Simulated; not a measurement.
System: Cl vacancy in LaCl3 (P6_3/m) (charge state +1). The step: one Cl atom jumps into the vacancy from a nearby Cl site; the atom moves 2.64 Å along (0.16, 0.31, 0.39) of the unit cell; the moving atom starts with neighbours Cl at 3.28, Cl at 3.33, Cl at 3.36, Cl at 3.53, Cl at 3.57; La at 2.94, La at 2.95, La at 3.09 Å and ends with Cl at 3.28, Cl at 3.33, Cl at 3.36, Cl at 3.53, Cl at 3.57; La at 2.94, La at 2.95, La at 3.09 Å. DFT values are from the program (plane-wave PAW, 420 eV unless said) in a cell of 64 host sites, spin-restricted, static, with no finite-size correction. The charge state is imposed; whether it is stable for some Fermi level was not computed. Forms of the defect that were not tried may lie lower. For the PBE band: the program found a first-order saddle point.

```json
[
 {"Level": "CHGNet universal potential (has no charge state), its own band", "Forward barrier (eV)": "0.18", "Cost of the band or of the saddle's single point": "-"},
 {"Level": "PBE, the Γ point alone, band relaxed", "Forward barrier (eV)": "0.27", "Cost of the band or of the saddle's single point": "about 50 core-minutes (a rough figure)"},
 {"Level": "PBE, a 2×2×2 k-point mesh shifted by half a step along c, same geometries", "Forward barrier (eV)": "0.27", "Cost of the band or of the saddle's single point": "about 9 core-minutes (a rough figure)"},
 {"Level": "r2SCAN at 500 eV, the Γ point alone, same geometries", "Forward barrier (eV)": "___", "Cost of the band or of the saddle's single point": "around 4 core-minutes (rough)"}
]
```

Problem. What belongs in the gaps?

Solution. 
- r2SCAN at 500 eV, the Γ point alone, same geometries, Forward barrier (eV): 0.30

The program is a first-principles code.
